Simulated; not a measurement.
This concerns the strain energy of Mo, cell A over cell B. The value is E(A) − E(B), in meV per atom.

A: Mo (bcc, Im-3m), 1 atom in the cell, strained: lattice held at the given values; spin state with PBE: run without spin, k-point mesh 16×16×16 on the run's own vectors.
```
CELL_PARAMETERS angstrom
      3.54300     0.00000     0.00000
     -1.18100     3.34037     0.00000
     -1.18100    -1.67018     2.89284
ATOMIC_POSITIONS crystal
  Mo 0.00000 0.00000 0.00000
```

B: Mo (bcc, Im-3m), 1 atom in the cell; spin state with PBE: run without spin, k-point mesh 26×26×26 on the run's own vectors.
```
CELL_PARAMETERS angstrom
     -1.58054     1.58054     1.58054
      1.58054    -1.58054     1.58054
      1.58054     1.58054    -1.58054
ATOMIC_POSITIONS crystal
  Mo 0.00000 0.00000 0.00000
```

All numbers come from an electronic-structure code, plane waves with PAW, its PAW set soft_1, cutoff 420 eV, 500 eV for r2SCAN. The structures are at rest with PBE, within the held lattices; other levels are single points on them. Neutral cells; Fermi-Dirac smearing of at most 0.10 eV in the solids, energies taken to zero width. The lattices are those relaxed with PBE or held as stated, so at other levels the solids can be strained, which adds to the spread. A dispersion term (D3(BJ), or D4 for r2SCAN) was computed beside these levels and is taken off wherever the name lacks it. Both cells were run without spin at both levels. Cell A is bcc Mo stretched evenly to more than twice the volume of B, where a magnetic state may lie lower, so the values hold for non-magnetic Mo and may be too high for the true ground state. Nuclei at rest; no vibrational terms. No phonons were computed, so the higher form may be unstable once its symmetry is let go.

Predict the value from r2SCAN.

4404 meV/atom for A less B, so Mo (bcc, Im-3m) (B) lies lower.

What do the other levels give, and how wide is the spread?


```tsv
Method	value (meV/atom)	less r2SCAN
PBE	4099	-305
```

The levels span 305 meV/atom, from PBE (4099) to r2SCAN (4404).
